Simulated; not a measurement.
The reference is KTaO3 in the cubic perovskite structure (space group Pm-3m, No. 221).

```
CELL_PARAMETERS angstrom
      3.99013     0.00000     0.00000
      0.00000     3.99013     0.00000
      0.00000     0.00000     3.99013
ATOMIC_POSITIONS crystal
  K  0.00000 0.00000 0.00000
  Ta 0.50000 0.50000 0.50000
  O  0.00000 0.50000 0.50000
  O  0.50000 0.50000 0.00000
  O  0.50000 0.00000 0.50000
```

The other end (x = 1) is KLuO₃ in the cubic perovskite structure (space group Pm-3m, No. 221; ferromagnetic; a model cell, its experimental status unchecked): 15.90 Å³/atom, gap zero; this end may not be an ambient phase.

Method: DFT with r2SCAN, PAW potentials and a 500 eV plane-wave cutoff, no SOC.

Before the change:

| Quantity | Result |
|---|---|
| Largest site moment | 0.00 μB |

The change: Lu replaces 50.0 % of the Ta, ordered in a cell of 10 atoms (a hypothetical ordered cell, P4/mmm before and after relaxation) with cell and atoms relaxed from the symmetric positions. The run is spin-polarised, with a ferromagnetic result.

Tabulated Pauling electronegativity and covalent radius: Ta 1.50, 1.70 Å; Lu 1.27, 1.87 Å.

Starting cell:

```xyz
10
Lattice="-4.1507 0.0000 0.0000 0.0000 -4.1507 -4.1507 0.0000 -4.1507 4.1507" Properties=species:S:1:pos:R:3 pbc="T T T"
K      0.0000     0.0000     0.0000
K      0.0000    -4.1507     0.0000
Lu    -2.0754    -2.0754    -2.0754
Ta    -2.0754    -2.0754     2.0754
O      0.0000    -2.0754    -2.0754
O      0.0000    -2.0754     2.0754
O     -2.0754    -6.2261     0.0000
O     -2.0754    -2.0754     0.0000
O     -2.0754    -4.1507    -2.0754
O     -2.0754    -4.1507     2.0754
```

Q: Predict the new deviation of the volume from the linear and largest site moment.

A: The deviation of the volume from the linear (Vegard-type) interpolation comes out as +0.2 %; the largest site moment goes from zero to 0.43 μB, on oxygen, with a total of 2.0 μB per cell.

The magnetic state is the one reached from the starting moments; the real material's order can differ, and small cells can't hold many antiferromagnetic ones. Each cell is one ordered arrangement of few atoms, which overstates ordering effects compared with a random alloy. Spin-orbit coupling, missing from the scalar runs, can matter with Ta. No phonon test of stability was made. No Hubbard U is applied, and correlation can decide whether such a compound is a metal.
